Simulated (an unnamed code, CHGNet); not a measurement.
For trigonal (anti-CdI2-type, P-3m1) Ta2C, the machine-learned potential CHGNet 0.3.0 (trained on PBE and PBE+U data) gives:

```
Quantity               Value
-------------------  -------
lattice parameter a  3.139 Å
c axis length        4.912 Å
```

Q: What does r²SCAN in the unnamed code (PAW) give for the same quantities?

A: 
- lattice constant a: 3.110 Å (falls by 0.9 %)
- lattice parameter c: 4.942 Å (rises by 0.6 %)

Changes are worked out from the printed values.

Unless a cell is named, each level is at its own relaxed cell (CHGNet 0.3.0 13.98, r²SCAN 13.80 Å³/atom).

Levels without +SOC leave out spin–orbit coupling, which shifts energies and cells of such heavy elements.

Caveats: the unnamed code's density-functional and Hartree–Fock values are scalar-relativistic unless marked +SOC, with PAW data made under PBE.

The unnamed code is a first-principles code.
